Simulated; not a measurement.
A self-consistent single point of PtS (P4_2/mmc, 4 atoms in the cell) with the unnamed code.

Method: HSE06, default PAW files made with PBE (plane waves; the unnamed code).

```xyz
4
Lattice="3.4459 0.0000 0.0000 0.0000 3.4459 0.0000 0.0000 0.0000 6.0313" Properties=species:S:1:pos:R:3 pbc="T T T"
Pt     1.7229     0.0000     3.0156
Pt     0.0000     1.7229     0.0000
S      0.0000     0.0000     4.5235
S      0.0000     0.0000     1.5078
```

Reference input (self-consistent single point, DFT, HSE06, plane waves, default PAW files made with PBE): basis.ecutwfc = 420 eV; kpoints.mp_grid.grid = 5 5 3; hamiltonian.xc = hse06; hamiltonian.pseudopotentials = {kind: paw} (the program's default PAW files); scf.occupations.method = gaussian; scf.occupations.width = 0.01 eV. This run's input differs from it in these lines:

Unnamed-code input:
```diff
@@ -14,3 +14,3 @@
 kpoints:
-  mp_grid: { grid: [5, 5, 3] }
+  mp_grid: { grid: [5, 5, 3], shift: [0.5, 0.5, 0.5] }
 hamiltonian:
```

Output (repeated stretches shortened):

```
   [... inner SCF lines left out ...]
SCF 1 stopped early in 4 iterations: F = -26851.758945 eV  dr2 = 4.25e-5
Functional: x = pbe(κ = 0.804, μ = 0.2195149727645171) + 0.25 (exact − pbe) at short range (hse, ω = 0.20786987370883472 Å⁻¹), c = pbe(β = 0.06672455060314922); HSE06 as pw.x's `hse` composes it (authors' and Libxc's form: `xc: wpbeh`)
Exchange kernel: α = 0.2500, screened, ω = 0.2079 Å⁻¹, Wigner–Seitz truncation, v(0) = 1041.0052 eV·Å³, q-mesh 5×5×3, nearest image of the exchange supercell L = 17.23 Å, pair-density grid 18×18×30, without the augmentation charges, whose exchange [...]
   [... lines left out ...]
hybrid outer 2: dexx = +2.982e-6 eV, tail = 9.48e-8 eV, Δε = 3.28e-3 eV (about 9.99e-5 eV left of the loop's levels)
Exchange kernel: α = 0.2500, screened, ω = 0.2079 Å⁻¹, Wigner–Seitz truncation, v(0) = 1041.0052 eV·Å³, q-mesh 5×5×3, nearest image of the exchange supercell L = 17.23 Å, pair-density grid 18×18×30, without the augmentation charges, whose exchange [...]
SCF 4 converged in 2 iterations: F = -26857.794461 eV  dr2 = 5.10e-9
hybrid outer 3: dexx = +2.940e-9 eV, tail = 1.10e-8 eV, Δε = 1.99e-4 eV (about 6.44e-5 eV left of the loop's levels), ΔF = 2.22e-16 eV/Å (tail 6.06e-4)
hybrid SCF converged: 3 outer / 13 inner (+4 warm-up), last move |dexx| = 2.94e-9 eV, tail = 1.10e-8 eV
Stability not checked (fock_operator)
Free energy (F): -26857.794461 eV
Frozen-core exchange: fock
Internal energy: -26857.794461 eV  (E = F + TS)
E sigma→0 (E₀):  -26857.794461 eV
Fermi energy:    13.218724 eV
--- Forces (eV/Å), atoms counted from 1 ---
  atom   1  Pt    -0.00000000     0.00000000     0.00000000
   [... zero for the other atoms too ...]
--- Stress (GPa, compression-positive) ---
        6.116665       0.000000       0.000000
        0.000000       6.116665       0.000000
        0.000000       0.000000       6.673326
  P = ⅓ Tr σ = 6.3022 GPa (63.022 kbar)
  The stress holds the Pulay correction. Without it, at fixed plane waves, as pw.x and ABINIT print it: P = 6.2462 GPa
```

The run converged, with 17 iterations in all over 4 SCF loops. 

The starting cell comes from a database of computed structures (which also holds hypothetical and non-ambient phases and stackings), without a prior relaxation at this level. Its lattice was rescaled by a random factor within 2.5 % of one. The unnamed code's pressure includes its estimate of the finite-basis (Pulay) stress.

These are the values that this program gave, and no reference: the k-mesh is coarse, and its shift alone moves the pressure from 5.98 GPa (unshifted) to 6.30 GPa.

Cost on one core of a shared machine: roughly 70 s.
